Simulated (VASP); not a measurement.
Pt: stress against strain

Pt (fcc, Fm-3m, 15.595 Å³/atom and stress up to 0.23 GPa in the relaxed cell, cube axes along x, y and z) under an equal strain ε along x and y, with z held. PBE in VASP (plane waves, PAW), 480 eV, 20×20×20 Γ-centred mesh, Methfessel-Paxton smearing 0.10 eV. Stress is positive for a compressed cell.

Here s stands for strain and y for stress xx.

| strain (%) | stress xx (GPa) |
|---|---|
| -1.50 | 9.07 |
| -1.00 | 5.93 |
| -0.50 | 2.99 |
| 0.00 | 0.23 |
| 0.50 | -2.34 |
| 1.00 | -4.74 |
| 1.50 | -6.97 |
| 3.00 | ? |

Problem. Fit y against s with a straight line, and predict the withheld value at s = 3.00.

Solution. Means: s 0, y 0.596. About the means, the sum of products is -37.395 and the sum of squares of s is 7.0000; the slope is their ratio. Least squares gives y = 0.596 - 5.3421·s. Residuals (row less fit): 0.461, -0.008, -0.277, -0.366, -0.265, 0.006, 0.447; standard error 0.372 (degrees of freedom: 5). The slope gives the elastic constants C11 + C12 = about 530 GPa. At the withheld row, y = 0.596 - 5.3421 × 3.0 = -15.430 GPa. The calculation gives -12.83 GPa, 2.600 GPa above the prediction (11.9 % of the range of y in the table). The row lies outside the fitted rows, so this is an extrapolation. From the scatter of the fitted rows alone, a prediction at this place has a standard error of 0.580 GPa, so the miss is 4.5 times that.

A polynomial of degree 2 through the 12 other runs of the series gives -12.59 there, so most of the miss is curvature that the fit leaves out. In a metal these values are sensitive to mesh and smearing; energies are taken to zero smearing, stresses follow the free energy. The runs aren't spin-polarised. Spin-orbit coupling is left out, which can shift these values for the heavy elements here. Rows are the converged runs of the series near zero and its far end; series whose fitted rows scatter by over a few per cent of the range, as at a crossing or softening among them, aren't shown in this form, nor equations of state whose B0' disagrees with the runs' pressures. Most that stay on the fit to the last digits aren't either.
